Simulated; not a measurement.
Worked example: self-consistent single point of BaLiF3 (P4mm, 5 atoms in the cell) in the unnamed code

Level of theory: PBEsol, default PAW files made with PBE (plane waves; the unnamed code).

This input was run:

Unnamed-code input:
```yaml
crystal:
  lattice:
    - [3.97661400, 0.00000000, 0.00000000]
    - [0.00000000, 3.97661400, 0.00000000]
    - [0.00000000, 0.00000000, 3.97661400]
  atoms:
    - { symbol: Ba, position_ang: [0.00000000, 0.00000000, 0.05000194] }
    - { symbol: Li, position_ang: [1.98830700, 1.98830700, 1.98830700] }
    - { symbol: F, position_ang: [0.00000000, 1.98830700, 1.98830700] }
    - { symbol: F, position_ang: [1.98830700, 0.00000000, 1.98830700] }
    - { symbol: F, position_ang: [1.98830700, 1.98830700, 0.00000000] }
basis:
  ecutwfc: 420.0
kpoints:
  mp_grid: { grid: [6, 6, 6] }
hamiltonian:
  xc: pbesol
  pseudopotentials: { kind: paw }
scf:
  occupations: { method: fixed }
output:
  forces: true
  eigenvalues: true
  stress: true
```

The program printed (abridged):

```
WARN dft: RAYON_NUM_THREADS=1 ignored (pool sized by the plan → 1); use --threads N
Pseudopotentials: kind: paw
Pseudopotential: Ba, paw, valence charge 10
Pseudopotential: Li, paw, valence charge 3
Pseudopotential: F, paw, valence charge 7
Crystal: 5 atoms, lattice volume = 62.884 Å³
Basis set: ecut = 420 eV, 1237 PW (Γ), exchange–correlation on 54×54×54 points (8 copies of the dense FFT grid, shifted against one another)
Bands: 22, of which v1, the nominal top of the filled ones, is band 17 counted from 1 (16 counted from 0)
Symmetry: 8 space group operations
Space group: P4mm (ITA 99), of the structure as read, at distance tolerance 4.0e-5 Å
k-points: 40 of 216 (time reversal used)
PAW frozen core: Ba, regenerated for the run's functional, and the local potential with it
PAW frozen core: F, regenerated for the run's functional, and the local potential with it
Initial density: superposition of atomic densities (neutral atoms: chi_scale 0, normalization atom), corrected by the library's trained network
Initial wavefunctions: pseudopotential atomic-orbital guess
Eigensolver: davidson
Functional: x = pbesol(κ = 0.804, μ = 0.12345679012345678), c = pbesol(β = 0.046)
SCF iter   1: F=—  HF=-8476.188848 eV  |F-HF|=—  |Δ(HF+E_count)|=         —  Δρ=1.48e-2  dr2=8.67e-2  ethr=1.77e-3  ⟨swp⟩=5.0  Hψ=3949  notcnv=0  defer=110
all-band conjugate gradients solve this SCF's bands
preconditioner: auto → Resta (q_TF=auto, 2.463 Å⁻¹)
SCF iter   2: F=—  HF=-8476.161959 eV  |F-HF|=—  |Δ(HF+E_count)|=   2.69e-2  Δρ=2.58e-3  dr2=1.42e-3  ethr=2.55e-4  ⟨swp⟩=2.0  Hψ=1783  notcnv=0  defer=115
SCF iter   3: F=—  HF=-8476.161778 eV  |F-HF|=—  |Δ(HF+E_count)|=   1.81e-4  Δρ=1.00e-3  dr2=4.11e-4  ethr=4.19e-6  ⟨swp⟩=2.2  Hψ=1546  notcnv=0  defer=119
SCF iter   4: F=—  HF=-8476.161850 eV  |F-HF|=—  |Δ(HF+E_count)|=   7.18e-5  Δρ=2.14e-4  dr2=1.75e-5  ethr=1.21e-6  ⟨swp⟩=2.1  Hψ=1570  notcnv=0  defer=116
SCF iter   5: F=—  HF=-8476.162421 eV  |F-HF|=—  |Δ(HF+E_count)|=   5.71e-4  Δρ=2.59e-5  dr2=3.67e-7  ethr=5.15e-8  ⟨swp⟩=2.0  Hψ=1512  notcnv=0  defer=97
SCF iter   6: F=-8476.162422 eV  HF=-8476.162422 eV  |F-HF|=2.51e-8  |Δ(HF+E_count)|=   5.63e-7  Δρ=1.02e-5  dr2=4.22e-8  ethr=2.94e-10  ⟨swp⟩=12.8  Hψ=6666  notcnv=0
SCF 1 converged in 6 iterations: F = -8476.162422 eV  dr2 = 4.22e-8
SCF converged after 6 iterations
Free energy (F): -8476.162422 eV
Harris-Foulkes:  -8476.162422 eV  (|F-HF|=2.51e-8)
Internal energy: -8476.162422 eV  (E = F + TS)
E sigma→0 (E₀):  -8476.162422 eV
Fermi energy:    4.891623 eV
--- Per-component energies (eV) ---
  E_band       = -146.781496
  E_kinetic    = 812.649684
  E_local      = -1900.314026  (includes V_loc(G=0)·N_el)
  E_nonlocal   = 246.397332
  E_hartree    = 699.190554
  E_xc         = -416.650247
  E_vxc        = -457.937529  (∫ρ·V_xc dr)
  E_paw        = -5740.883184  (= ΣΔE_a)
  E_vpaw       = -245.967090  (= ΣTr[D̂ρ^β])
  E_aug_tail   = 0.006169  (compensation charges beyond the density's cutoff)
  E_ewald      = -2176.837465
  E_core_change = 0.278761  (= ΣΔE_core)
  E_smearing   = -0.000000  (= −TS)
  E_closure    = 0.000000  (closes the sum)
  Σ components = -8476.162422   (vs F -8476.162422, Δ=0.00e0)
--- Forces (eV/Å), atoms counted from 1 ---
  atom   1  Ba     0.00000000     0.00000000    -0.12820473
  atom   2  Li     0.00000000     0.00000000     0.05747094
  atom   3  F      0.00000000     0.00000000     0.01758397
  atom   4  F      0.00000000     0.00000000     0.01758397
  atom   5  F     -0.00000000     0.00000000     0.03556323
  max |Σ_I F_I| component: 2.61e-6 eV/Å
--- Stress (GPa, compression-positive) ---
       -0.989542       0.000000      -0.000000
        0.000000      -0.989542       0.000000
       -0.000000       0.000000      -0.963571
  P = ⅓ Tr σ = -0.9809 GPa (-9.809 kbar)
  The stress holds the Pulay correction. Without it, at fixed plane waves, as pw.x and ABINIT print it: P = -1.6017 GPa
--- Band table (eV; the first three rows and the last of 40) ---
  k-point 0: bands = ["-35.1627", "-18.5428", "-14.6193", "-14.2564", "-14.2517", "-3.5232", "-3.5232", "-3.5199", "2.9845", "2.9854", "2.9854", "4.0165", "4.0188", "4.0188", "4.8909", "4.8916", "4.8916", "11.4974", "11.5001", "12.9818", "14.7982", "14.8050"]
  k-point 1: bands = ["-35.1623", "-18.5025", "-14.6490", "-14.3018", "-14.2531", "-3.5075", "-3.4726", "-3.4726", "2.9365", "2.9365", "3.0380", "3.8918", "3.9674", "3.9674", "4.6419", "4.8064", "4.8064", "11.8417", "11.9816", "13.5745", "14.8914", "15.0435"]
  k-point 2: bands = ["-35.1615", "-18.4180", "-14.7311", "-14.3824", "-14.2466", "-3.4839", "-3.3667", "-3.3667", "2.7685", "2.7685", "3.2104", "3.6626", "3.9895", "3.9895", "4.1394", "4.5908", "4.5908", "12.5678", "12.9586", "15.1059", "15.2351", "15.5012"]
  k-point 39: bands = ["-35.1580", "-18.1880", "-14.5126", "-14.5126", "-14.5047", "-4.1587", "-4.1548", "-4.1548", "2.2120", "3.9430", "3.9430", "3.9431", "4.6838", "4.6878", "4.7228", "4.7289", "4.7289", "12.9288", "12.9300", "12.9300", "16.9070", "16.9330"]…
```

The run converged in 6 iterations.

The starting cell comes from a database of computed structures (which also holds hypothetical and non-ambient phases and stackings), without a prior relaxation at this level. Its lattice was rescaled by up to half a per cent. One atom was moved a little off its site on purpose. The unnamed code's pressure includes its estimate of the finite-basis (Pulay) stress. Without the estimate this run gives -1.60 GPa.
